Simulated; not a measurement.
**Cu₂ZnSnSe₄ (I-4, No. 82, 8 atoms in the cell; start mp-1078918; kesterite structure)**

Level of theory: HSE06 (plane waves, PAW).

Settings: plane-wave cutoff 500 eV, 6×6×6 k mesh, Fermi–Dirac smearing 0.05 eV, no spin polarisation, scalar-relativistic PAW data made under PBE.

Cell (relaxed with r²SCAN):

```
CELL_PARAMETERS angstrom
     -2.84992     2.84992     5.69032
      2.84992    -2.84992     5.69032
      2.84992     2.84992    -5.69032
ATOMIC_POSITIONS crystal
  Zn 0.75000 0.25000 0.50000
  Cu 0.25000 0.75000 0.50000
  Cu 0.00000 0.00000 0.00000
  Sn 0.50000 0.50000 0.00000
  Se 0.62918 0.63687 0.52591
  Se 0.36313 0.88904 0.99231
  Se 0.11096 0.10326 0.47409
  Se 0.89674 0.37082 0.00769
```

```yaml
band_gap: 0.78 eV (on the SCF k mesh)
```

Note: cell and atoms aren't relaxed at this level (largest force component 0.27 eV/Å, pressure 0.6 GPa).

Spin–orbit coupling is not included.

The computed numbers hold no vibrational or temperature effects.

It cost roughly 40 core-minutes of CPU time.

A start named mp-… is a Materials Project structure, which need not be a measured phase.
